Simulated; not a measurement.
Calculation: PBE (plane waves to 420 eV, PAW).

Electrostatic potential energy of an electron, averaged over planes parallel to the surface, in eV from the Fermi level, for a constructed model of the (110) surface of bcc Nb, a pseudomorphic layer of Ge in the host's stacking (bottom of the slab: a bare face, its two planes held):

```json
[
 {"z (Å)": "3.67", "V (eV)": "4.54"},
 {"z (Å)": "3.95", "V (eV)": "4.54"},
 {"z (Å)": "4.24", "V (eV)": "4.53"},
 {"z (Å)": "4.52", "V (eV)": "4.52"},
 {"z (Å)": "4.80", "V (eV)": "4.51"},
 {"z (Å)": "5.08", "V (eV)": "4.48"},
 {"z (Å)": "5.37", "V (eV)": "4.43"},
 {"z (Å)": "5.65", "V (eV)": "4.33"},
 {"z (Å)": "5.93", "V (eV)": "4.14"},
 {"z (Å)": "6.21", "V (eV)": "3.78"},
 {"z (Å)": "6.50", "V (eV)": "3.12"},
 {"z (Å)": "6.78", "V (eV)": "1.93"},
 {"z (Å)": "7.06", "V (eV)": "-0.22"},
 {"z (Å)": "7.34", "V (eV)": "-4.62"},
 {"z (Å)": "7.62", "V (eV)": "-12.06"},
 {"z (Å)": "7.91", "V (eV)": "-19.12"},
 {"z (Å)": "8.19", "V (eV)": "-21.63"},
 {"z (Å)": "8.47", "V (eV)": "-18.05"},
 {"z (Å)": "8.75", "V (eV)": "-10.47"},
 {"z (Å)": "9.04", "V (eV)": "-3.55"},
 {"z (Å)": "9.32", "V (eV)": "-1.02"},
 {"z (Å)": "9.60", "V (eV)": "-2.83"},
 {"z (Å)": "9.88", "V (eV)": "-9.19"},
 {"z (Å)": "10.17", "V (eV)": "-16.99"},
 {"z (Å)": "10.45", "V (eV)": "-21.34"},
 {"z (Å)": "10.73", "V (eV)": "-19.59"},
 {"z (Å)": "11.01", "V (eV)": "-12.82"},
 {"z (Å)": "11.30", "V (eV)": "-5.22"},
 {"z (Å)": "11.58", "V (eV)": "-1.34"},
 {"z (Å)": "11.86", "V (eV)": "-1.89"},
 {"z (Å)": "12.14", "V (eV)": "-7.02"},
 {"z (Å)": "12.43", "V (eV)": "-14.90"},
 {"z (Å)": "12.71", "V (eV)": "-20.63"},
 {"z (Å)": "12.99", "V (eV)": "-20.67"},
 {"z (Å)": "13.27", "V (eV)": "-15.02"},
 {"z (Å)": "13.56", "V (eV)": "-7.15"},
 {"z (Å)": "13.84", "V (eV)": "-1.95"},
 {"z (Å)": "14.12", "V (eV)": "-1.32"},
 {"z (Å)": "14.40", "V (eV)": "-5.09"},
 {"z (Å)": "14.69", "V (eV)": "-12.64"},
 {"z (Å)": "14.97", "V (eV)": "-19.47"},
 {"z (Å)": "15.25", "V (eV)": "-21.33"},
 {"z (Å)": "15.53", "V (eV)": "-17.08"},
 {"z (Å)": "15.81", "V (eV)": "-9.34"},
 {"z (Å)": "16.10", "V (eV)": "-2.97"},
 {"z (Å)": "16.38", "V (eV)": "-1.12"},
 {"z (Å)": "16.66", "V (eV)": "-3.58"},
 {"z (Å)": "16.94", "V (eV)": "-10.41"},
 {"z (Å)": "17.23", "V (eV)": "-17.95"},
 {"z (Å)": "17.51", "V (eV)": "-21.48"},
 {"z (Å)": "17.79", "V (eV)": "-18.85"},
 {"z (Å)": "18.07", "V (eV)": "-11.64"},
 {"z (Å)": "18.36", "V (eV)": "-4.33"},
 {"z (Å)": "18.64", "V (eV)": "-1.14"},
 {"z (Å)": "18.92", "V (eV)": "-2.33"},
 {"z (Å)": "19.20", "V (eV)": "-8.12"},
 {"z (Å)": "19.49", "V (eV)": "-16.01"},
 {"z (Å)": "19.77", "V (eV)": "-21.08"},
 {"z (Å)": "20.05", "V (eV)": "-20.33"},
 {"z (Å)": "20.33", "V (eV)": "-14.24"},
 {"z (Å)": "20.62", "V (eV)": "-6.55"},
 {"z (Å)": "20.90", "V (eV)": "-1.97"},
 {"z (Å)": "21.18", "V (eV)": "-1.75"},
 {"z (Å)": "21.46", "V (eV)": "-5.27"},
 {"z (Å)": "21.75", "V (eV)": "-9.26"},
 {"z (Å)": "22.03", "V (eV)": "-11.52"},
 {"z (Å)": "22.31", "V (eV)": "-10.64"},
 {"z (Å)": "22.59", "V (eV)": "-6.99"},
 {"z (Å)": "22.87", "V (eV)": "-2.01"},
 {"z (Å)": "23.16", "V (eV)": "1.76"},
 {"z (Å)": "23.44", "V (eV)": "3.46"},
 {"z (Å)": "23.72", "V (eV)": "4.27"},
 {"z (Å)": "24.00", "V (eV)": "4.65"},
 {"z (Å)": "24.29", "V (eV)": "4.82"},
 {"z (Å)": "24.57", "V (eV)": "4.90"},
 {"z (Å)": "24.85", "V (eV)": "4.94"},
 {"z (Å)": "25.13", "V (eV)": "4.96"},
 {"z (Å)": "25.42", "V (eV)": "4.96"},
 {"z (Å)": "25.70", "V (eV)": "4.97"},
 {"z (Å)": "25.98", "V (eV)": "4.97"},
 {"z (Å)": "26.26", "V (eV)": "4.97"},
 {"z (Å)": "26.55", "V (eV)": "4.97"}
]
```

Set-up: 7 atoms, 14.2 Å thick at the start; mesh 14x14x1; 0.1 eV smearing; dipole correction on; 2 atoms held, the rest relaxed; start symmetry kept, larger cells not searched; no spin, no spin-orbit, no U. It is one candidate, not shown to be the stable structure of the face.

Problem. The surface cell has an area of 7.75 Å². What dipole along the normal does the step between the two vacuum levels imply?

Solution. the top vacuum level lies 0.43 eV above the bottom one; p = −ε₀ A ΔV (ε₀ = 0.005526 e/(V·Å)) gives -0.02 e·Å a cell.
